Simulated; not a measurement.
Abridged output:

```
Relaxation: its limit of steps is 50 (relax.max_steps)
Pseudopotential: Ta, paw, valence charge 13
Crystal: 1 atoms, lattice volume = 18.200 Å³
Basis set: ecut = 420 eV, 359 PW (Γ), exchange–correlation on 40×40×40 points (8 copies of the dense FFT grid, shifted against one another)
Bands: 11, of which v1, the nominal top of the filled ones, is band 7 counted from 1 (6 counted from 0)
Symmetry: 2 space group operations
k-points: 10980 of 21952
Functional: x = pbe(κ = 0.804, μ = 0.2195149727645171), c = pbe(β = 0.06672455060314922)
SCF iter   1: F=—  HF=-9932.262700 eV  |F-HF|=—  |Δ(HF+E_count)|=         —  Δρ=2.38e-3  dr2=3.53e-4  ethr=1.77e-3  ⟨swp⟩=5.1  Hψ=672428  notcnv=0
SCF iter   2: F=—  HF=-9932.262523 eV  |F-HF|=—  |Δ(HF+E_count)|=   1.77e-4  Δρ=1.09e-3  dr2=6.02e-5  ethr=2.71e-6  ⟨swp⟩=2.3  Hψ=267993  notcnv=0
SCF 1 converged in 6 iterations: F = -9932.262593 eV  dr2 = 2.13e-11
relax step   1: F+E_penalty+E_count = -9932.26259258 eV  Δ(F+E_penalty+E_count) = +0.000e0 eV  max|allowed force component| = 0.000e0 eV/Å  Δτ_max = 0.0000 Å  (6 SCF iters, accepted)
SCF converged after 6 iterations
Free energy (F): -9932.262593 eV
Internal energy: -9932.218230 eV  (E = F + TS)
E sigma→0 (E₀):  -9932.240411 eV
Entropy (-TS):   -0.044363 eV (-44.363 meV/atom)
Fermi energy:    18.440151 eV
--- Forces (eV/Å), atoms counted from 1 ---
  atom   1  Ta     0.00000000     0.00000000     0.00000000
--- Stress (GPa, compression-positive) ---
        0.125808      -1.862090       1.098774
       -1.862090       3.683875      -0.822207
        1.098774      -0.822207       0.106182
  P = ⅓ Tr σ = 1.3053 GPa (13.053 kbar)
--- Relaxed structure (1 steps of the walk, 1 accepted, 0 SCFs on fresh bases) ---
  atoms:
    - { symbol: Ta, position: [0.0, 0.0, 0.0] }
```

Problem. What was computed, and what are the main results?

Solution. Ta, 1 atom in the cell, with DFT with PBE, PAW potentials and a 420 eV plane-wave cutoff, without spin-orbit coupling. The last SCF converged to F = -9932.262593 eV, or -9932.2626 eV per atom, at a pressure of 1.31 GPa. The total energy compares only with runs of the same code, potentials and settings.

The cells carry an imposed strain or load. Whether these cells are dynamically stable was not tested. The final runs are not spin-polarised. The cell was made from Ta in the bcc (W type) structure (space group Im-3m, No. 229) by this change: strain tensor (xx, yy, zz, yz, xz, xy) = (+0.99, −2.56, +1.07, +0.64, −0.75, +1.38) %.

Keys are those of the program.
